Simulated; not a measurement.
Cell of (ZnS)4/(CdS)4 wurtzite (11-20) superlattice on CdS (ZnS held in this type, which need not be the stable form), with its geometry taken from a PBE run:

```xyz
32
Lattice="7.2681 0.0000 0.0000 0.0000 6.8289 0.0000 0.0000 0.0000 15.6695" Properties=species:S:1:pos:R:3 pbc="T T T"
Zn    -0.0219    -0.0170    -0.0125
S     -0.1388     2.4564     0.0148
Zn     4.8673     3.3975    -0.0125
S      4.9842     5.8708     0.0148
Zn     3.6585    -0.0638     1.8112
S      3.5353     2.4695     1.7744
Zn     1.1868     3.3507     1.8112
S      1.3100     5.8839     1.7744
Zn     0.0245    -0.0638     3.6148
S     -0.0987     2.4695     3.6516
Zn     4.8209     3.3507     3.6148
S      4.9441     5.8839     3.6516
Zn     3.6121    -0.0170     5.4386
S      3.4952     2.4564     5.4112
Zn     1.2333     3.3975     5.4386
S      1.3502     5.8708     5.4112
Cd     0.0054     0.0514     7.3827
S      0.0422     2.6536     7.3575
Cd     4.8399     3.4659     7.3827
S      4.8032     6.0680     7.3575
Cd     3.6173     0.0725     9.4817
S      3.6563     2.6479     9.5114
Cd     1.2281     3.4870     9.4817
S      1.1890     6.0624     9.5114
Cd    -0.0167     0.0725    11.6138
S      0.0223     2.6479    11.5842
Cd     4.8621     3.4870    11.6138
S      4.8231     6.0624    11.5842
Cd     3.6395     0.0514    13.7128
S      3.6762     2.6536    13.7380
Cd     1.2059     3.4659    13.7128
S      1.1692     6.0680    13.7380
```

Method: HSE06 (plane waves to 420 eV, PAW). No spin–orbit coupling. Its k-point mesh 3×3×1, Fermi–Dirac width 0.01 eV. HSE06 ran on meshes of its own (3×3×1); its edges and gaps are taken over the mesh and over extra points off it, mostly where PBE has its edges.

Q: Give the plane-averaged electrostatic potential energy of an electron along the normal (the smooth PAW potential), about its mean over the cell.

A: (z (Å), V (eV)): (0.000, -2.49); (0.290, -1.70); (0.580, 0.56); (0.725, 1.83); (1.016, 2.19); (1.306, -0.29); (1.596, -2.13); (1.886, -2.43); (2.176, -1.10); (2.321, 0.16); (2.612, 2.56); (2.902, 2.00); (3.192, -0.64); (3.482, -2.30); (3.627, -2.50); (3.917, -1.74); (4.208, 0.50); (4.498, 2.53); (4.788, 1.10); (4.933, -0.23); (5.223, -2.10); (5.513, -2.43); (5.804, -1.14); (6.094, 1.52); (6.384, 3.00); (6.529, 2.51); (6.819, 0.11); (7.109, -1.88); (7.400, -2.46); (7.690, -1.61); (7.835, -0.59); (8.125, 2.03); (8.415, 3.41); (8.705, 2.33); (8.995, -0.25); (9.141, -1.36); (9.431, -2.41); (9.721, -2.01); (10.011, -0.16); (10.301, 2.47); (10.591, 3.41); (10.737, 2.86); (11.027, 0.37); (11.317, -1.76); (11.607, -2.44); (11.897, -1.70); (12.042, -0.74); (12.333, 1.88); (12.623, 3.39); (12.913, 2.47); (13.203, -0.09); (13.348, -1.25); (13.638, -2.40); (13.928, -2.10); (14.219, -0.39); (14.509, 2.13); (14.799, 2.88); (14.944, 2.03); (15.234, -0.68); (15.524, -2.31)
